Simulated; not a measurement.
Element substitutions in MoS2

Base system: MoS2 in the 3R-MoS2 type structure (space group R3m, No. 160; a = 3.175 Å, c = 18.586 Å (hexagonal axes); layered, stacked along the Cartesian z axis).

Each row replaces one element on all its sites; cell and atoms are relaxed.

Level of theory: plane-wave PAW DFT at the r2SCAN+rVV10 level (unnamed code 500 eV), without spin-orbit coupling, earlier PAW set.

```
case     c/a ratio  shortest interatomic distance      density
-------  ---------  -----------------------------  -----------
base         5.853                        2.403 Å   4.91 g/cm³
Mo → Ag      4.266                        2.547 Å   5.32 g/cm³
S → Pd       7.215                        2.705 Å  11.46 g/cm³
S → W        6.522                        2.683 Å  16.00 g/cm³
```

Whether these cells are dynamically stable was not tested. As relaxed here, AgS2, MoPd2 and MoW2 are hypothetical phases, not in the database extracts checked. The final runs are not spin-polarised. An odd electron count without spin: AgS2. All three changed shape markedly on relaxing. MoPd2 and MoW2 are no longer layered like the parent: Mo has 12 near neighbours in them, against 6 in MoS2. AgS2 may also have left the parent's structure type.
